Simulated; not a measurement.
Starting structure for S on the 1x1 (0001) surface of hexagonal WC (cut with top plane W), one in a 2x1 cell, started at the site 'bridge W-W (span 2.9 Å)'.

```xyz
15
Lattice="5.8441 0.0000 0.0000 -1.4610 2.5306 0.0000 0.0000 0.0000 28.0000" Properties=species:S:1:pos:R:3 pbc="T T T"
W      0.0000     0.0000     9.7753
W      2.9221     0.0000     9.7753
C      1.4610     0.8435    11.1335
C      4.3831     0.8435    11.1335
W      0.0000     0.0000    12.5749
W      2.9221     0.0000    12.5749
C      1.4610     0.8435    14.0000
C      4.3831     0.8435    14.0000
W      0.0000     0.0000    15.4251
W      2.9221     0.0000    15.4251
C      1.4610     0.8435    16.8665
C      4.3831     0.8435    16.8665
W      0.0000     0.0000    18.2247
W      2.9221     0.0000    18.2247
S      2.1915     1.2653    20.5447
```

These are PBE (plane waves to 420 eV, PAW) values and carry that method's errors.

Set-up: 15 atoms, 8.4 Å thick at the start under the adsorbate (thin: gaps and levels are the slab's own); mesh 6x12x1; 0.1 eV smearing; dipole correction on; 6 atoms held, the rest relaxed; held to the start's symmetry, so lower structures may exist; no spin, no spin-orbit, no U, no dispersion correction. Held atoms (counted from 1): 1, 2, 3, 4, 5, 6.

Q: Which atoms move most when this structure relaxes, how far, and what energy is gained?

A: the energy falls by 2.17 eV. At the end it is bonded to 3 W. In PBE it is, or lies within 0.03 eV of, the lowest of the starts that converged. Moves over a fifth of the largest (Å, atoms counted from 1):

```
atom     Δx     Δy     Δz
----  -----  -----  -----
S15   -0.74  -0.42  -0.61
```

Path of the relaxation:

```json
[
 {"step": "1", "E − E_final (eV)": "2.168", "largest force component (eV/Å)": "3.024"},
 {"step": "2", "E − E_final (eV)": "1.241", "largest force component (eV/Å)": "2.814"},
 {"step": "4", "E − E_final (eV)": "0.598", "largest force component (eV/Å)": "1.020"},
 {"step": "5", "E − E_final (eV)": "0.313", "largest force component (eV/Å)": "1.039"},
 {"step": "7", "E − E_final (eV)": "0.016", "largest force component (eV/Å)": "0.355"},
 {"step": "8", "E − E_final (eV)": "0.001", "largest force component (eV/Å)": "0.150"},
 {"step": "12", "E − E_final (eV)": "0.000", "largest force component (eV/Å)": "0.040"},
 {"step": "13", "E − E_final (eV)": "0.000", "largest force component (eV/Å)": "0.009"}
]
```
